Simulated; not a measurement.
Reference: GaP (P6_3mc), PBEsol, rigid bands (plane waves, PAW, scalar-relativistic); axes and stresses refer to this cell.

```yaml
crystal:
  lattice:
    - [3.83279, 0.00000, 0.00000]
    - [-1.91639, 3.31929, 0.00000]
    - [0.00000, 0.00000, 6.31848]
  atoms:
    - { symbol: Ga, position: [0.66667, 0.33333, 0.50006] }
    - { symbol: Ga, position: [0.33333, 0.66667, 0.00006] }
    - { symbol: P, position: [0.66667, 0.33333, 0.87394] }
    - { symbol: P, position: [0.33333, 0.66667, 0.37394] }
```

- hole conductivity mass = 0.62 mₑ
- hole mass along x = 0.54 mₑ
- Seebeck coefficient, n-type 1e19 cm⁻³ = -348 μV/K

Change: functional r2SCAN on the same cell. What happens to hole conductivity mass, hole mass along x, Seebeck coefficient, n-type 1e19 cm⁻³?

hole conductivity mass moves little, to 0.61 mₑ; hole mass along x moves little, to 0.53 mₑ; Seebeck coefficient, n-type 1e19 cm⁻³ increases in size to -427 μV/K.

Masses are for dilute carriers at 300 K, harmonic means over directions unless an axis is named. Seebeck coefficients are for the stated density at 300 K, with one relaxation time for all states and whether or not that doping can be reached. Spin-orbit coupling is left out unless a row names it. 

GaP (P6_3mc) is not the form stable at room temperature and pressure; it is a metastable, high-pressure, high- or low-temperature or hypothetical form.
